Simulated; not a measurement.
One pseudomorphic plane of X on fcc Al (111), continuing the host's stacking (six planes of the host, 1x1 cell of 7.07 Å², clean work function 4.03 eV). ΔE counts an X atom from its bulk element. E_seg is the energy of the plane on top less that of the same plane lying second, under one plane of the host, at equal numbers of atoms (made equal with bulk Al); a negative value keeps X outside. χ is Pauling's electronegativity. These are constructed structures, held to the host's lattice; rows with a moment ran spin-polarised from parallel moments in the plane, the only order that a 1x1 cell holds, and a change of moment is part of their E_seg.

All values below come from PBE (plane waves to 420 eV, PAW).

| X | χ | ΔE (eV) | Δφ (eV) | E_seg (eV) | moment of the cell, X on top / second (μB) |
|---|---|---|---|---|---|
| Sc | 1.36 | 0.36 | -0.13 | 0.34 | – |
| Ta | 1.50 | 0.78 | 1.40 | 0.89 | – |
| V | 1.63 | 0.89 | 0.30 | 0.99 | 1.6 / 0.0 |
| Cr | 1.66 | 1.17 | -0.12 | 0.80 | 3.2 / 1.4 |
| Fe | 1.83 | 0.75 | 0.69 | 0.87 | 2.6 / 1.7 |
| Ni | 1.91 | 0.07 | 0.51 | 0.78 | 0.0 / 0.0 |
| Ag | 1.93 | -0.11 | 0.53 | -0.04 | – |
| Sn | 1.96 | 0.51 | -0.12 | -0.40 | – |
| Mo | 2.16 | 0.95 | 1.21 | 0.96 | – |
| Os | 2.20 | 0.73 | 1.19 | 1.04 | – |
| Ir | 2.20 | -0.32 | 0.96 | 0.78 | – |
| Ru | 2.20 | 0.39 | 0.89 | 1.14 | – |
| Pt | 2.28 | -0.89 | 0.87 | 0.47 | – |
| Au | 2.54 | -0.39 | 0.82 | -0.04 | – |

Over all 14 rows, none of the pairs tried (Δφ and E_seg against χ, E_seg against ΔE) correlates at 0.6. Single rows weigh heavily in this: Ta, with a low χ and the largest Δφ, weakens the link between those two.

Work function. Over these 14 rows Δφ correlates with χ at r = 0.46. It runs from -0.13 eV (Sc) to 1.40 eV (Ta), that is from 3.90 to 5.43 eV in all.

Place. E_seg is below −0.05 eV, so that the full plane is lower on top, for Sn; above 0.05 eV, so that it is lower under one plane of the host, for Sc, Ta, V, Cr, Fe, Ni, Mo, Os, Ir, Ru, Pt.

ΔE is negative for Ag, Ir, Pt, Au: there the strained plane on this host is lower than the bare face and X's own bulk. Alloying within the plane, relief of strain and larger cells were not tried.

Left out: 16 runs of this family that did not converge or found no flat vacuum level.
